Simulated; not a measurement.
Computed paths: interstitial O in fcc Pt, neutral cell

Defect migration in fcc Pt: interstitial O, neutral cell. All values below come from PBE, PAW (plane waves to 420 eV).

32-site cell at the relaxed PBE lattice, a 3×3×3 k-point mesh shifted by half a step, smearing 0.10 eV, spin-restricted, no finite-size correction. No zero-point or tunnelling terms. Spin-orbit coupling is left out. Sites that were not tried may lie lower.

Barriers: single points on a 5×5×5 k-point mesh shifted by half a step at the bands' geometries.

```csv
Route,Start site over the lowest site run (eV),Hop (Å),Forward barrier (eV),Backward barrier (eV),Neighbours at the start,Neighbours at the saddle,Saddle order,"Forward, on the band's own sampling (eV)"
one O atom jumps by itself,0.00,1.97,1.46,1.46,4 Pt at 1.99 Å,"2 Pt at 1.96, 2 Pt at 2.19 Å","not checked, on a symmetry element",1.46
"several atoms move together, O the farthest",0.00,2.81,1.52,1.52,4 Pt at 1.99 Å,"Pt at 1.94, 3 Pt at 2.18, Pt at 2.19 Å","not checked, on a symmetry element",1.52
```

Paths come from CI-NEB runs. Of the routes that converged and passed our checks, the lowest saddle point lies 1.46 eV above the lowest of the sites run (one O atom jumps by itself); other sites, such as split forms, and other routes may lie lower. A band can be held on a symmetry element, so unchecked saddle points there may be too high.
